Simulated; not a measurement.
A periodic cell of PbSe (rock salt) whose third vector is tilted, so that it holds one planar fault; atoms relaxed along the normal.

```yaml
crystal:
  lattice:
    - [4.39676, 0.00000, 0.00000]
    - [-2.19838, 3.80771, 0.00000]
    - [3.66397, 0.00000, 21.53964]
  atoms:
    - { symbol: Pb, position: [0.20813, 0.00000, 0.95024] }
    - { symbol: Se, position: [0.82130, 0.00000, 0.21444] }
    - { symbol: Pb, position: [0.22904, 0.66667, 0.12516] }
    - { symbol: Se, position: [0.01714, 0.66667, 0.37944] }
    - { symbol: Pb, position: [0.42469, 0.33333, 0.29038] }
    - { symbol: Se, position: [0.62486, 0.33333, 0.05017] }
    - { symbol: Pb, position: [0.62046, 0.00000, 0.45545] }
    - { symbol: Se, position: [0.40869, 0.00000, 0.70957] }
    - { symbol: Pb, position: [0.81623, 0.66667, 0.62053] }
    - { symbol: Se, position: [0.60442, 0.66667, 0.87470] }
    - { symbol: Pb, position: [0.01214, 0.33333, 0.78544] }
    - { symbol: Se, position: [0.21292, 0.33333, 0.54450] }
```

k-points: Γ-centred 7×7×2 mesh; occupations: Fermi-Dirac, 0.050 eV; spin polarisation not allowed. Scalar-relativistic, no spin-orbit coupling.

### Question
By how much is the crystal slipped, and what fault energy does PBE give against the unslipped cell?

### Answer
On the {111} plane the upper crystal moved by 10/12 of 1/2<110>, a shift of (3.66, 0.00) Å; the fault energy is 201 mJ/m² at the held height of the stack.
